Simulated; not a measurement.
Start of a relaxation of SnO2-1T monolayer:

```
CELL_PARAMETERS angstrom
      3.21000     0.00000     0.00000
     -1.60500     2.77994     0.00000
      0.00000     0.00000    20.42800
ATOMIC_POSITIONS crystal
  O  0.66667 0.33333 0.44058
  Sn 0.00000 0.00000 0.50000
  O  0.33333 0.66667 0.55942
```

These are PBE+D3(BJ) (plane waves to 420 eV, PAW) values and carry that method's errors. Scalar-relativistic, without spin–orbit coupling. Its k-point mesh 12×12×1, Fermi–Dirac width 0.01 eV.

Held fixed: cell quantities c, alpha, beta; free forces relaxed under 0.01 eV/Å.

### Question
What does it relax into, and how much energy is released?

### Answer
The energy falls by 0.475 eV, and the end has space group P-3m1, which the start had and the run cannot lower.

```
CELL_PARAMETERS angstrom
      3.21538     0.00000     0.00000
     -1.60769     2.78460     0.00000
      0.00000     0.00000    20.42800
ATOMIC_POSITIONS crystal
  O  0.66667 0.33333 0.45027
  Sn 0.00000 0.00000 0.50000
  O  0.33333 0.66667 0.54973
```
